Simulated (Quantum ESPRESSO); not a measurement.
Input and output of a self-consistent single point for ZnGa2O4 (Fd-3m, 14 atoms in the cell) (Quantum ESPRESSO).

Method: LDA (PW92)+U, PseudoDojo standard norm-conserving (LDA) pseudopotentials (plane waves; Quantum ESPRESSO 7.5).

```
Zn(GaO2)2
1.0
    0.00000     4.25461     4.25461
    4.25461     0.00000     4.25461
    4.25461     4.25461     0.00000
Zn Ga O
2 4 8
Direct
  0.50000   0.50000   0.50000
  0.75000   0.75000   0.75000
  0.12500   0.12500   0.62500
  0.12500   0.62500   0.12500
  0.12500   0.12500   0.12500
  0.62500   0.12500   0.12500
  0.88651   0.34047   0.88651
  0.36349   0.36349   0.36349
  0.34047   0.88651   0.88651
  0.36349   0.36349   0.90953
  0.88651   0.88651   0.34047
  0.90953   0.36349   0.36349
  0.88651   0.88651   0.88651
  0.36349   0.90953   0.36349
```

Reference input (self-consistent single point, DFT, LDA (PW92), plane waves, PseudoDojo standard norm-conserving (LDA) pseudopotentials): ecutwfc = 85 Ry; occupations = smearing; smearing = gaussian; degauss = 0.00147 Ry; potentials = {Zn: Zn.upf, Ga: Ga.upf, O: O.upf}; K_POINTS = automatic 6 6 6 0 0 0; conv_thr = 1e-10 Ry; mixing_beta = 0.3. This run's input differs from it in these lines:

```diff
@@ -46,2 +46,4 @@
 6 6 6  0 0 0
+HUBBARD {ortho-atomic}
+U Zn-3d 2
```

Output, abridged:

```
     Self-consistent Calculation

     iteration #  1     ecut=    85.00 Ry     beta= 0.30

     =================== HUBBARD OCCUPATIONS ===================
     ------------------------ ATOM    1 ------------------------
     Tr[ns(  1)] =   9.97332
     eigenvalues:
       0.997  0.997  0.997  0.999  0.999
     ------------------------ ATOM    2 ------------------------
     Tr[ns(  2)] =   9.97332
     eigenvalues:
       0.997  0.997  0.997  0.999  0.999

     Number of occupied Hubbard levels =   19.9466

     total energy              =   -1710.93149610 Ry
     estimated scf accuracy    <       2.78514797 Ry

     iteration #  2     ecut=    85.00 Ry     beta= 0.30

     total energy              =   -1711.33370639 Ry
     estimated scf accuracy    <       0.12346481 Ry

     iteration #  3     ecut=    85.00 Ry     beta= 0.30

     total energy              =   -1711.33203500 Ry
     estimated scf accuracy    <       0.03794135 Ry

   [... 8 blocks of this kind left out ...]

     iteration # 12     ecut=    85.00 Ry     beta= 0.30

     total energy              =   -1711.33388417 Ry
     estimated scf accuracy    <          2.0E-09 Ry

     iteration # 13     ecut=    85.00 Ry     beta= 0.30
     End of self-consistent calculation

     =================== HUBBARD OCCUPATIONS ===================
     ------------------------ ATOM    1 ------------------------
     Tr[ns(  1)] =   9.97970
     eigenvalues:
       0.997  0.997  0.997  0.999  0.999
     ------------------------ ATOM    2 ------------------------
     Tr[ns(  2)] =   9.97970
     eigenvalues:
       0.997  0.997  0.997  0.999  0.999

     Number of occupied Hubbard levels =   19.9594

     the Fermi energy is    10.2214 ev

!    total energy              =   -1711.33388417 Ry
     estimated scf accuracy    <          6.7E-11 Ry
     smearing contrib. (-TS)   =      -0.00000000 Ry
     internal energy E=F+TS    =   -1711.33388417 Ry

     Hubbard energy            =       0.00297664 Ry

     convergence has been achieved in  13 iterations

   [... lines left out ...]

     Total force =     0.036484     Total SCF correction =     0.000002

          total   stress  (Ry/bohr**3)                   (kbar)     P=     -164.42
  -0.00111772   0.00000000   0.00000000         -164.42        0.00        0.00
   0.00000000  -0.00111772   0.00000000            0.00     -164.42        0.00
   0.00000000   0.00000000  -0.00111772            0.00        0.00     -164.42

   JOB DONE.
```

The run converged in 13 iterations. Against the reference run the pressure moves little (-16.54 to -16.44 GPa), the largest force goes from 0.304 to 0.332 eV/Å and the gap on the mesh goes from 2.138 to 2.190 eV. The full log also holds: “c_bands:  1 eigenvalues not converged”.

The starting cell comes from a database of computed structures (which also holds hypothetical and non-ambient phases and stackings), without a prior relaxation at this level. Its lattice was rescaled by a random factor within 2.5 % of one. Spin polarisation is off. The U value is a test value. With a pressure of about -16 GPa the cell is away from its equilibrium volume at this level.

Cost on one core of a shared machine: roughly 8 min.
